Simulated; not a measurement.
Effect of isotropic strain +0.39 % on MoS2

Take MoS$_{2}$ in the 2H-MoS2 type structure (space group P6_3/mmc, No. 194; a = 3.1732 Å, c = 12.4370 Å; layered, stacked along the Cartesian z axis) as the base.

Modification: an isotropic linear strain of +0.39 %, atoms relaxed at fixed cell.

Calculations: r2SCAN+rVV10, without spin-orbit coupling, earlier PAW set. Γ-centred 12×12×3 mesh, Fermi–Dirac width 0.05 eV.

| quantity | base | changed | shift |
|---|---|---|---|
| volume per atom | 18.08 Å³ | 18.29 Å³ | +0.21 Å³ |
| shortest interatomic distance | 2.404 Å | 2.407 Å | +0.003 Å |
| energy relative to the base (free energy F) | 0 meV/atom | +0.6 meV/atom | +0.6 meV/atom |
| band gap (an upper bound: an edge found on the path is not a true extremum; the changed cell) | 1.01 eV | 1.01 eV | 0.00 eV |

No phonon test of stability was made.
